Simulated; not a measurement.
Start from ZnS in the wurtzite structure (space group P6_3mc, No. 186).

```
ZnS
1.0
    3.73826     0.00000     0.00000
   -1.86913     3.23743     0.00000
    0.00000     0.00000     6.14288
Zn S
2 2
Direct
  0.33333   0.66667   0.00059
  0.66667   0.33333   0.50059
  0.33333   0.66667   0.37441
  0.66667   0.33333   0.87441
```

Cartesian axes are those of the cell as printed.

Level of theory: LDA/PAW, spin-orbit coupling left out.

Base values:

The electron mass is 0.15 mₑ along c, 0.18 mₑ across (at Γ). The valence-band top at Γ is 0.00, 0.00, -0.10 eV.

Now apply this change: a pure shear with ε_xz = ε_zx = 0.0033; the atoms relax in the strained cell.

### Question
Estimate the effect on the electron mass and valence-band top at Γ.

### Answer
The electron mass changes from 0.15 mₑ along c, 0.18 mₑ across (at Γ) to 0.15 mₑ along c, 0.18 mₑ across (at Γ); the valence-band top at Γ (three highest levels, from the VBM) becomes 0.00, 0.00, -0.11 eV (base: 0.00, 0.00, -0.10 eV).

The levels and masses belong to the bands next to the band gap. Masses are band curvatures over ±0.01 Å⁻¹ around the edge. Stability against distortions was not tested.
